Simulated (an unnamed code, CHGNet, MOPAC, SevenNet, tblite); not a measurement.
# Ladder of methods for the equilibrium lattice constant a of antifluorite K2S

Reference value: 7.391 Å (measured, temperature not stated, no zero-point or thermal correction; as tabulated in Syrotyuk et al. (2015), arXiv:1510.06546).

```tsv
level (code)	value (Å)
IPEA1-xTB (tblite)	7.651
PM7 semi-empirical Hartree-Fock (MOPAC)	7.280
CHGNet 0.3.0	7.468
SevenNet-l3i5	7.459
LDA (unnamed code)	___
PBE (unnamed code)	7.463
PBEsol (unnamed code)	___
B3LYP (VWN-RPA form) (unnamed code)	___
HSE06 (unnamed code)	7.422
PBE0 (unnamed code)	7.418
Hartree–Fock (unnamed code)	7.644
```

### Question
Fill in the missing entries.

### Answer

- LDA (unnamed code), value (Å): 7.190
- PBEsol (unnamed code), value (Å): 7.337
- B3LYP (VWN-RPA form) (unnamed code), value (Å): 7.500

Differences against the reference: IPEA1-xTB +3.52 %, PM7 semi-empirical Hartree-Fock (MOPAC) -1.50 %, CHGNet 0.3.0 +1.04 %, SevenNet-l3i5 +0.92 %, LDA -2.72 %, PBE +0.97 %, PBEsol -0.73 %, B3LYP (VWN-RPA form) +1.47 %, HSE06 +0.42 %, PBE0 +0.37 %, Hartree–Fock +3.42 %.

Leaving aside IPEA1-xTB (doubt noted below): The reference's temperature isn't stated, so close values are not ranked against it. Off by more than 1.25 %, or 1.75 % on the side where a correction would as a rule narrow the miss (bounds picked here): Hartree–Fock (+3.42 %), LDA (-2.72 %), B3LYP (VWN-RPA form) (+1.47 %).

The measured value isn't corrected to a static lattice, so vibrations enter the comparison. A static lattice is as a rule a little smaller than the measured one.  IPEA1-xTB: this parameter set was refitted to ionisation energies, not structures, and the run ends without a band gap, though K2S is an insulator. IPEA1-xTB, PM7 semi-empirical Hartree-Fock (MOPAC): the run uses a supercell at the zone centre in place of a k mesh. PM7 semi-empirical Hartree-Fock (MOPAC): the method was fitted mainly to molecules. Hartree–Fock: the cell's volume is over a tenth larger than the measured one, in the same antifluorite structure; the method leaves out electron correlation, dispersion included. Cutoffs and k meshes differ between the levels. The unnamed code's density-functional and Hartree–Fock values are scalar-relativistic unless marked +SOC, with PAW data made under PBE.

Machine-learned potentials (CHGNet 0.3.0, SevenNet-l3i5) are trained on DFT data: a solid inside that data is no test of them.

Differences are worked out from the printed values.
